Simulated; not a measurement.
We look at the formation energy of BeSi (Fd-3m) from the elements. Reaction: Si (diamond) + Be (hcp) → BeSi (Fd-3m). The sign is products less reactants. The value is per atom of the solid.

BeSi (Fd-3m), 4 atoms in the cell; this is a structure built by hand that this text hasn't matched to a measured one, k-point mesh 12×12×12 on the run's own vectors.
```
CELL_PARAMETERS angstrom
      0.00000     2.84629     2.84629
      2.84629     0.00000     2.84629
      2.84629     2.84629     0.00000
ATOMIC_POSITIONS crystal
  Be 0.00000 0.00000 0.00000
  Be 0.25000 0.25000 0.25000
  Si 0.50000 0.50000 0.50000
  Si 0.75000 0.75000 0.75000
```

Si (diamond, Fd-3m), 2 atoms in the cell, k-point mesh 10×10×10 on the run's own vectors. Conventional cell: a = b = c = 5.470 Å, α = β = γ = 90.00°.

Be (hcp, P6₃/mmc), 2 atoms in the cell, k-point mesh 30×30×16 on the run's own vectors. Conventional cell: a = 2.2644 Å, b = 2.2644 Å, c = 3.5629 Å, α = 90.00°, β = 90.00°, γ = 120.00°.

Computed with an electronic-structure code (plane waves, PAW), the program's default PAW set, cutoff 420 eV, 500 eV for r2SCAN. The structures are at rest with PBE; other levels are single points on them. Neutral cells; Fermi-Dirac smearing of at most 0.10 eV in the solids, energies taken to zero width. The lattices are those relaxed with PBE, so at other levels the solids can be strained, which adds to the spread. A dispersion term (D3(BJ), or D4 for r2SCAN) was computed beside these levels and is taken off wherever the name lacks it. Nuclei at rest; no vibrational terms.

Question: Give the value at the level PBE.

Answer: 0.54 eV/atom, for Si (diamond) + Be (hcp) → BeSi (Fd-3m).

Question: How does the value move with the functional?

Answer: 
```tsv
Functional	value (eV/atom)	less PBE
r2SCAN	0.62	0.08
```

The levels span 0.08 eV/atom, from PBE (0.54) to r2SCAN (0.62).

The program is a first-principles code.
